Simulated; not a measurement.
The parent structure is a 16-atom supercell of C in the graphite type structure (space group P6_3/mmc, No. 194; a = 2.4650 Å, c = 6.7305 Å; layered, stacked along the Cartesian z axis) at its relaxed geometry.

Method: PBE-D3(BJ), no spin-orbit coupling.

One neutral defect a cell, atoms relaxed at fixed cell.

One change was made to it. Results:

```json
[
 {"quantity": "pressure", "base": "0.0 GPa", "after": "17.3 GPa"},
 {"quantity": "largest displacement of a host atom from its site in the perfect cell", "base": "–", "after": "1.71 Å"}
]
```

What was done to the base?
A. Li interstitial (started 1.73 Å from the nearest host atom)
B. Pb on a C site
C. B on a C site

B, Pb on a C site. For comparison, the pressure in the other runs: Li interstitial (started 1.73 Å from the nearest host atom) gives 3.7 GPa; B on a C site gives 8.3 GPa.

The cell is small, so the values are those of an ordered compound at a high defect concentration; dilute-limit values will differ. A case with no gap was solved on a k-mesh chosen for an insulator, which is coarse for it. The final runs are not spin-polarised.
